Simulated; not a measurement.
## Ta on the Si site (Ta_Si) in 3C silicon carbide

These are PBE, PAW (plane waves to 420 eV) values and carry that method's errors. Cell: 64 sites, 2×2×2; final energies on a 2×2×2 shifted mesh. Site at the start: the Si site. Charged cells carry a point-charge image correction with potential alignment at far atoms. Dielectric constants: PBE linear response of the host. Host gap at this level: 1.37 eV. These values are not converged in cell size to better than tenths of an eV. The semilocal functional narrows the gap, so deep levels can fall outside it. Spin–orbit coupling is left out, which matters for these heavy elements. Each state is the lowest found from its start.

Formation energies E_f are given with the Fermi level at the valence-band maximum. Chemical conditions: C-rich (Δμ(Si) = -0.41 eV, Δμ(Ta) = -1.19 eV, bounded by rock-salt TaC; only phases computed here count, gases as isolated molecules at 0 K); Si-rich (Δμ(Si) = 0.00 eV, Δμ(Ta) = -1.43 eV, bounded by TaSi2 (P6_422); only phases computed here count, gases as isolated molecules at 0 K). Reference phases: Si: silicon, Ta: bcc Ta.

```
charge         moment (μB)  largest move off a lattice site (Å)  image correction with alignment (eV)  E_f, C-rich (eV)  E_f, Si-rich (eV)
------  ------------------  -----------------------------------  ------------------------------------  ----------------  -----------------
+1      not spin-polarised                                 0.13                                  0.53              2.20               2.85
0*                     1.0                                 0.16                                     –                 –                  –
−1*     not spin-polarised                                 0.19                                     –                 –                  –
```

* At this level the carrier isn't localised at the defect: at charge 0 electrons occupy the conduction band; at charge −1 electrons occupy the conduction band. Such a state is shallow or no state of the defect, and this cell gives it no level.

Flagged in the runs: a doubtful potential alignment.
